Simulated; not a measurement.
We consider cubic perovskite KMgF3, described by r²SCAN (plane waves, PAW).

Run with plane-wave cutoff 600 eV, 6×6×6 k mesh, finite displacements, scalar-relativistic PAW data made under PBE.

The cell has the measured lattice: a = b = c = 3.9897 Å, α = β = γ = 90.00°.

### Question
Give the computed high-frequency dielectric constant and static dielectric constant.

### Answer

high-frequency dielectric constant: 2.02
static dielectric constant: 6.24

Measured, for comparison: high-frequency dielectric constant 1.85 (room temperature, not corrected to a static lattice; as tabulated in Dubrovin et al. (2021), arXiv:2110.13026); static dielectric constant 5.39 (room temperature, not corrected to a static lattice, our sources range from 5.39 to 6.97; as tabulated in Dubrovin et al. (2021), arXiv:2110.13026). Computed (rounded) less measured: high-frequency dielectric constant +9 % (the measured value looks low beside the square of the crystal's refractive index in visible light, so much of this difference may lie in the reference rather than in r²SCAN), static dielectric constant not scored (sources differ).

Note: the cell isn't this level's own, so it is under some stress, which shifts stiffness and frequencies.

The program is a code for electronic structure.
